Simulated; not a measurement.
## (GaAs)12/(InAs)2 zinc blende (110) superlattice on GaAs (the substrate's cell is 0.1 % off cubic on its mesh, so the two in-plane strains differ)

A (110) superlattice of 12 layers of GaAs and 2 of InAs (both in the zinc blende type), in-plane lattice that of GaAs; the cell holds Ga12As14In2; the substrate's cell, relaxed on its own mesh, departs from cubic by 0.1 %.

The numbers are results of PBE (plane waves to 420 eV, PAW), not measurements. Scalar-relativistic, without spin–orbit coupling; PBE gaps are too small against experiment. Its k-point mesh 8×6×1, Fermi–Dirac width 0.01 eV.

| Item | Value |
|---|---|
| period | 29.00 Å |
| in-plane lattice vector | 4.064 Å |
| strain of bulk InAs held on this lattice, in plane and along the normal | -7.10 and -7.20 %, then +6.36 % |
| PBE gap of the superlattice over the mesh and listed points off it | under 0.05 eV, a closing that PBE's small gaps can cause |

```yaml
crystal:
  lattice:
    - [4.06417, 0.00000, 0.00000]
    - [0.00000, 5.74176, 0.00000]
    - [0.00000, 0.00000, 28.99747]
  atoms:
    - { symbol: Ga, position: [0.00000, 0.00008, 0.00080] }
    - { symbol: As, position: [0.50000, 0.24467, 0.00130] }
    - { symbol: Ga, position: [0.50000, 0.49773, 0.07059] }
    - { symbol: As, position: [0.00000, 0.74597, 0.07013] }
    - { symbol: Ga, position: [0.00000, 0.99732, 0.14024] }
    - { symbol: As, position: [0.50000, 0.24701, 0.14047] }
    - { symbol: Ga, position: [0.50000, 0.49726, 0.21053] }
    - { symbol: As, position: [0.00000, 0.74719, 0.21035] }
    - { symbol: Ga, position: [0.00000, 0.99731, 0.28050] }
    - { symbol: As, position: [0.50000, 0.24728, 0.28058] }
    - { symbol: Ga, position: [0.50000, 0.49736, 0.35067] }
    - { symbol: As, position: [0.00000, 0.74735, 0.35060] }
    - { symbol: Ga, position: [0.00000, 0.99736, 0.42071] }
    - { symbol: As, position: [0.50000, 0.24735, 0.42078] }
    - { symbol: Ga, position: [0.50000, 0.49731, 0.49088] }
    - { symbol: As, position: [0.00000, 0.74728, 0.49080] }
    - { symbol: Ga, position: [0.00000, 0.99726, 0.56085] }
    - { symbol: As, position: [0.50000, 0.24719, 0.56103] }
    - { symbol: Ga, position: [0.50000, 0.49732, 0.63114] }
    - { symbol: As, position: [0.00000, 0.74701, 0.63091] }
    - { symbol: Ga, position: [0.00000, 0.99773, 0.70079] }
    - { symbol: As, position: [0.50000, 0.24597, 0.70125] }
    - { symbol: Ga, position: [0.50000, 0.50008, 0.77058] }
    - { symbol: As, position: [0.00000, 0.74467, 0.77008] }
    - { symbol: In, position: [0.00000, 0.00012, 0.84630] }
    - { symbol: As, position: [0.50000, 0.28335, 0.84432] }
    - { symbol: In, position: [0.50000, 0.50012, 0.92508] }
    - { symbol: As, position: [0.00000, 0.78335, 0.92706] }
```
